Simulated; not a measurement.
The reference is Cu in the fcc (Cu type) structure (space group Fm-3m, No. 225; a = 3.564 Å; relaxed with 0.1 eV smearing). Axes: x, y, z lie along the cube axes.

Computed with PBEsol (PAW; 420 eV plane waves; without spin-orbit coupling).

Before the change:

```
Item                             Value
-----------------------------  -------
Shortest interatomic distance  2.520 Å
Pressure                       0.0 GPa
```

Modification: the cell is compressed by 3.00 % along z with no lateral relaxation, atoms relaxed at fixed cell.

Question: Estimate the effect on the energy relative to the base.

Answer: The energy rises by 7.0 meV/atom.

Question: Estimate the effect on the pressure.

Answer: The pressure (mean of the normal stresses, compression positive) goes from zero to 5.6 GPa.

The cells carry an imposed strain or load. Whether these cells are dynamically stable was not tested. The final runs are not spin-polarised.
